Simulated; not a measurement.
Lattice thermal conductivity of MgS (zinc blende, F-43m) at 300 K from the phonon Boltzmann equation with three-phonon and isotope scattering (plane waves, PAW). Reference run: PBEsol, third-order constants from a 54-atom supercell out to 5.2 Å, harmonic mesh 6×6×6, k mesh 6×6×6, scattering mesh 15×15×15. The cell is a database entry relaxed within its symmetry; it need not be the phase found at ambient conditions. Dynamical quadrupoles are not included in the interpolation of the phonons between the solved wave vectors. Unless called populations, κ holds the coherence term between modes besides the Boltzmann populations.

| run | highest ν (THz) | κ (W/m/K) |
|---|---|---|
| PBEsol, reference | 12.59 | 31 |
| LDA | 12.85 | 32 |
| PBE | 12.42 | … |

Q: What belongs in the gaps?

A: 
- PBE, κ (W/m/K): 37

The PAW data sets were generated under PBE and serve the other functionals too.

The program is a quantum-chemistry and plane-wave code.
